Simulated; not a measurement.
Where the default PAW files enter, the runs use the earlier of the program's two default sets.

Consider the following.

```yaml
crystal:
  lattice:
    - [3.18693, 0.00000, 0.00000]
    - [-1.59347, 2.75996, 0.00000]
    - [1.59347, -0.91999, 2.60212]
  atoms:
    - { symbol: Ga, position: [0.00000, 0.00000, 0.00000] }
    - { symbol: N, position: [0.75000, 0.25000, 0.75000] }
```

Space group of this cell: F-43m, zinc blende. The cell is taken as given; by r2SCAN its mean pressure is -1.1 GPa.

Computed with r2SCAN (plane waves, PAW).

The current runs along the normal of the first two printed vectors; no spin-orbit coupling. Scaled by the factor s: both lengths across the current (ions clamped). Meshes 12×12×12 and 12×12 across the current in all rows.

| s | mean pressure (GPa) | slowest mid-gap decay constant κ (1/Å) |
|---|---|---|
| 0.98 | 7.4 | 0.159 |
| 1.00 | -1.1 | 0.146 |
| 1.02 | -8.0 | ? |

Q: Take the slope of the slowest mid-gap decay constant κ against ln s from the two given rows, extrapolate to s = 1.02, and say what the run there gives.

A: Slope = (0.159 − 0.146) / ln 0.98 = -0.643 1/Å. The line gives 0.146 + (-0.643) × ln 1.02 = 0.133 1/Å. The run gives 0.131 1/Å, 0.002 1/Å under the line, 18 % of the predicted step.
